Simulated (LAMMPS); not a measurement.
One boundary with several potentials: a twist boundary about [110] in SiC (zinc blende), boundary plane (110), in-plane axes [1-12] of one grain along [-112] of the other, Σ3.

Interatomic potentials used:
- MEAM SiC.meam: classical force field (static), pair style meam, file SiC.meam (LAMMPS)
- SiC.edip: classical force field (static), pair style edip/multi, file SiC.edip (LAMMPS)
- SiC.gw: classical force field (static), pair style gw, file SiC.gw (LAMMPS)
- SiC.vashishta: classical force field (static), pair style vashishta, file SiC.vashishta (LAMMPS); P. Vashishta, R. K. Kalia, A. Nakano, and J. P. Rino. J. Appl. Phys. 101, 103515 (2007).
- SiCGe.tersoff-Si(D)-C: classical force field (static), pair style tersoff, file SiCGe.tersoff (SiCGe.tersoff-Si(D)-C) (LAMMPS); Tersoff, Phys Rev B, 39, 5566 (1989)
- SiC_1994.tersoff: classical force field (static), pair style tersoff, file SiC_1994.tersoff (LAMMPS); Tersoff, Phys Rev B, 49, 16349 (1994)
- SiC_Erhart-Albe.tersoff: classical force field (static), pair style tersoff, file SiC_Erhart-Albe.tersoff (LAMMPS); Erhart and Albe, Phys Rev B, 71, 035211 (2005)

```csv
potential,energy,excess volume,lattice constant
SiC.edip,2.17 J/m²,0.24 Å,4.362 Å
MEAM SiC.meam,3.42 J/m²,0.21 Å,4.360 Å
SiC.gw,1.53 J/m²,0.09 Å,4.360 Å
SiCGe.tersoff-Si(D)-C,2.59 J/m²,0.49 Å,4.321 Å
SiC_1994.tersoff,4.83 J/m²,0.67 Å,4.280 Å
SiC_Erhart-Albe.tersoff,3.38 J/m²,0.47 Å,4.359 Å
SiC.vashishta,2.64 J/m²,0.56 Å,4.358 Å
```

Caution: in zinc blende a boundary also has a polarity, which the axes of the two grains fix.

Caution (rows MEAM SiC.meam; SiC_1994.tersoff; SiC.vashishta): the lowest energy was reached by under three starts, so a lower structure may have been missed.
